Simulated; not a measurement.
Starting structure for H on graphene, one in a 3x3 cell, started at the site 'hollow C'.

```
CELL_PARAMETERS angstrom
      7.39946     0.00000     0.00000
     -3.69973     6.40812     0.00000
      0.00000     0.00000    19.00000
ATOMIC_POSITIONS crystal
  C  0.11111 0.22222 0.50000
  C  0.11111 0.55556 0.50000
  C  0.11111 0.88889 0.50000
  C  0.44444 0.22222 0.50000
  C  0.44444 0.55556 0.50000
  C  0.44444 0.88889 0.50000
  C  0.77778 0.22222 0.50000
  C  0.77778 0.55556 0.50000
  C  0.77778 0.88889 0.50000
  C  0.22222 0.11111 0.50000
  C  0.22222 0.44444 0.50000
  C  0.22222 0.77778 0.50000
  C  0.55556 0.11111 0.50000
  C  0.55556 0.44444 0.50000
  C  0.55556 0.77778 0.50000
  C  0.88889 0.11111 0.50000
  C  0.88889 0.44444 0.50000
  C  0.88889 0.77778 0.50000
  H  0.05556 0.27778 0.54421
```

Level of theory: PBE (plane waves to 420 eV, PAW).

Set-up: 19 atoms; mesh 4x4x1; 0.05 eV smearing; dipole correction on; 1 atoms held, the rest relaxed; held to the part of the start's symmetry that mesh and held atoms allow; spin-polarised, no spin-orbit, no U, no dispersion correction. Held atoms (counted from 1): 5.

### Question
Which atoms move most when this structure relaxes, how far, and what energy is gained?

### Answer
the energy falls by 1.99 eV. At the end it is bonded to C. In PBE it is, or lies within 0.03 eV of, the lowest of the starts that converged. Moves over a fifth of the largest (Å, atoms counted from 1):

| atom | Δx | Δy | Δz |
|---|---|---|---|
| H19 | 0.62 | -0.36 | 0.70 |
| C1 | 0.01 | 0.00 | 0.41 |

Path of the relaxation:

| step | E − E_final (eV) | largest force component (eV/Å) |
|---|---|---|
| 1 | 1.985 | 3.614 |
| 2 | 1.328 | 2.052 |
| 3 | 0.742 | 1.496 |
| 4 | 0.360 | 1.252 |
| 6 | 0.015 | 0.294 |
| 7 | 0.001 | 0.121 |
| 8 | 0.000 | 0.036 |
| 9 | 0.000 | 0.009 |
